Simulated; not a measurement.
AuI (P4₂/ncm, No. 138) was calculated with PBE (plane waves, PAW).

Settings: plane-wave cutoff 500 eV, 10×10×4 k mesh (along the axes of the cell as run), Fermi–Dirac smearing 0.05 eV, scalar-relativistic PAW data made under PBE.

Computed at the level's own relaxed cell.

### Question
Estimate the volume per atom, lattice parameter a, c axis length and band gap that the calculation returns.

### Answer

* **volume per atom**: 38.78 Å³/atom
* **lattice parameter a**: 4.598 Å
* **c axis length**: 14.677 Å
* **band gap**: 2.09 eV (on the SCF k mesh)

Note: the volume lies 19 % above that of the published cell; the cell has widely spaced layers and the level no dispersion term, so their spacing and the moduli can rest on weak binding.

Spin–orbit coupling is not included; with these elements it can move the gap by several tenths of an eV or more.

Static lattice: no zero-point or thermal effects.

It cost around 9 core-minutes (rough) of CPU time.

The program is a quantum-chemistry and plane-wave code.
